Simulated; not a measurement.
Consider PbSe in the rock salt structure (space group Fm-3m, No. 225; a = 6.041 Å).

Calculations: LDA (PAW; 420 eV plane waves; without spin-orbit coupling).

Before the change:

- Pressure: 0.0 GPa
- Band gap: 0.05 eV

It is then changed as follows: the cell is scaled by 1.0050 in all directions; the atoms relax in the strained cell.

Task: What happens to the pressure, band gap and energy relative to the base?

Result: The pressure goes from zero to -0.8 GPa; the band gap goes from 0.05 to 0.10 eV; the energy grows by 1.1 meV/atom.

With Pb present, leaving out spin-orbit coupling can change the band edges. Stability against distortions was not tested. The final runs are not spin-polarised. The gap before the change is about the width of the smearing (0.05 eV). The small gap of PbSe can change with the level of theory.
